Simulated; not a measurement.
The parent structure is HgSe in the zinc blende structure (space group F-43m, No. 216; a = 6.260 Å). Axes: x, y, z lie along the cube axes.

Computed with PBE, scalar-relativistic without spin-orbit coupling.

Base values:

Band gap: zero

Perturbation: a free-standing slab of 3 layers (6 atoms, 2 a layer) is cut normal to [110], with 15 Å of vacuum and the in-plane cell held at bulk.

### Question
How does this affect the gap character and band gap?

### Answer
The gap character is direct at Γ; the band gap goes from zero to 0.67 eV.

Spin-orbit coupling, missing from the scalar runs, can matter with Hg. Whether these cells are dynamically stable was not tested. The final runs are not spin-polarised. The zero or small gap of HgSe can change with the level of theory. Labels are those of the standard path for the cell's own space group.
